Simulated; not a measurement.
Base system: Ge in the diamond structure (space group Fd-3m, No. 227; a = 5.700 Å). Axes: x, y, z lie along the cube axes.

Computed with PBE-D3(BJ) (PAW, no SOC).

One change was made to it. Results:

```json
[
 {"quantity": "energy relative to the base (free energy F)", "base": "0 meV/atom", "after": "+3.3 meV/atom"},
 {"quantity": "band gap", "base": "zero", "after": "0.07 eV"},
 {"quantity": "pressure", "base": "0.0 GPa", "after": "1.8 GPa"},
 {"quantity": "volume per atom", "base": "23.15 Å³", "after": "22.54 Å³"}
]
```

Q: What was done to the base?
(A) 5 GPa uniaxial compression along x
(B) isotropic strain −0.89 %
(C) tensor shear ε_yz = −1.12 %

A: B, isotropic strain −0.89 %. For comparison, the band gap in the other runs: tensor shear ε_yz = −1.12 % gives zero; 5 GPa uniaxial compression along x gives zero.

Where the gap is closed, the 10×10×10 k-mesh is rough: anisotropic stresses are uncertain by several tenths of a GPa, and small strain energies follow. Only the symmetry that the load breaks is released, and stability is untested. The base started in C2/m and relaxed to Fd-3m at this level. Real germanium is a semiconductor: the zero gap of the base is PBE's well-known underestimate, not a sign of a metal.
